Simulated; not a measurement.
# A computed series for ZnCu2SnSe4: point defects

Start from the 8-atom primitive cell of kesterite ZnCu$_{2}$SnSe$_{4}$ (space group I-4, No. 82; conventional cell a = 5.7637 Å, c = 11.5262 Å) at its relaxed geometry.

One neutral defect a cell, atoms relaxed at fixed cell.

Levels (PAW, earlier PAW set): PBE (420 eV, spin-orbit coupling left out); r2SCAN (500 eV, without spin-orbit coupling).

The base cell above is that of PBE; each level relaxes its own structures.

```json
[
 {"case": "Sn on a Cu site (antisite)", "pressure, PBE": "4.7 GPa", "pressure, r2SCAN": "6.0 GPa"},
 {"case": "Sn on a Zn site (antisite)", "pressure, PBE": "4.5 GPa", "pressure, r2SCAN": "5.0 GPa"},
 {"case": "Cu interstitial (started 2.37 Å from the nearest host atom in PBE, 2.35 Å in r2SCAN)", "pressure, PBE": "4.9 GPa", "pressure, r2SCAN": "5.7 GPa"},
 {"case": "Sn vacancy", "pressure, PBE": "-1.2 GPa", "pressure, r2SCAN": "-2.3 GPa"}
]
```

The two levels differ by at most about 1.3 GPa. Both antisites relaxed to differently distorted structures at the two levels, so their differences in pressure mix the change of structure with that of functional. Near ties aside, they put the cases in the same order.

In so small a cell the defect repeats every few ångströms: this is an ordered compound, not a dilute defect. A case with no gap was solved on a k-mesh chosen for an insulator, which is coarse for it. The final runs are not spin-polarised.
